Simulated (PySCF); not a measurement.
PySCF 2.14.0, PBE/def2-tzvp, df: Hf(Cl)4(NH3) ([NH3]->[Hf]([Cl])([Cl])([Cl])[Cl]), 9 atoms. The geometry is a generated start, not checked to be a minimum at this level.

```json
{
  "task": "energy",
  "method": "pbe",
  "basis": "def2-tzvp",
  "two_electron_scheme": "density fitting",
  "mol.max_memory": "3000 MB",
  "mf.init_guess": "minao (default)",
  "mf.DIIS": "CDIIS (default)",
  "mf.diis_space": "8 (default)",
  "mf.conv_tol": "1e-09 (default)",
  "mf.grids.level": "3 (default)",
  "effective_core_potentials": "those of the basis set, past Kr",
  "basis_functions": "237",
  "grid_points": "142640"
}
```

Hardware: Arm Neoverse V2, 96 cores on 1 socket, no SMT, 1 L3 cache group.

Each set of copies ran two to five times on the otherwise empty node; times are medians from launch to the last exit. Processes are pinned to neighbouring cores unless said otherwise. The build: PyPI wheel: OpenMP (GNU), a bundled serial OpenBLAS 0.3.3 under its C layer, NumPy's threaded OpenBLAS held to generic ARMv8 kernels, libcint, Libxc; another build can shift the numbers. Scratch files lie in a memory file system.

Ways to fill 88 cores (the node offers 329 GiB):
- 11 copies of 8 threads, 1 BLAS thread
- 22 copies of 4 threads, 1 BLAS thread
- 88 threads, 1 BLAS thread
- 2 copies of 44 threads, 1 BLAS thread
- 44 copies of 2 threads, 1 BLAS thread
- 4 copies of 22 threads, 1 BLAS thread

Q: For throughput over a long queue of such jobs, how should the node be filled?

A: 44 copies of 2 threads, 1 BLAS thread: 4800 jobs an hour; within 8 % of it: 22 copies of 4 threads, 1 BLAS thread. At the low end 88 threads, 1 BLAS thread gives 580. The best is the narrowest job tried, and narrower ones have no timing here.

```
way                                    time till all copies end  jobs an hour  memory in all, scratch files included
-------------------------------------  ------------------------  ------------  -------------------------------------
44 copies of 2 threads, 1 BLAS thread                      33 s          4800                                 32 GiB
22 copies of 4 threads, 1 BLAS thread                      18 s          4500                                 16 GiB
11 copies of 8 threads, 1 BLAS thread                     9.9 s          4000                                8.1 GiB
4 copies of 22 threads, 1 BLAS thread                     5.8 s          2500                                2.9 GiB
2 copies of 44 threads, 1 BLAS thread                     5.6 s          1300                                1.5 GiB
88 threads, 1 BLAS thread                                 6.2 s           580                               0.87 GiB
```

1 planned setting was not run, for want of time.
